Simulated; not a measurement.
# PbSe: response to strain

Base system: PbSe in the rock salt structure (space group Fm-3m, No. 225; a = 6.2178 Å). Axes: x, y, z lie along the cube axes.

Strains are applied to the cell and any free atomic positions relax; under biaxial strain the out-of-plane vector relaxes too.

Computed with PBE (plane waves to 420 eV, PAW, without spin-orbit coupling).

| biaxial strain, plane normal [001], relaxed out of plane (%) | out-of-plane strain (%) |
|---|---|
| 0 | 0.00 |
| 0.5 | -0.11 |
| 1 | -0.22 |
| 1.5 | ? |
| 2 | -0.43 |
| 2.5 | -0.53 |
| 3 | -0.63 |

Task: Fit ε⊥ = −νε + γε² (strains in %) to the rows shown and predict the withheld row.

Result: Least squares on the printed values gives ν = 0.22 (the biaxial Poisson response) and γ = 0.005 (largest residual 0.00 %); this predicts -0.33 %, and the run gives -0.32 %, in agreement.

Stability against distortions was not tested.

The program is a code for electronic structure.
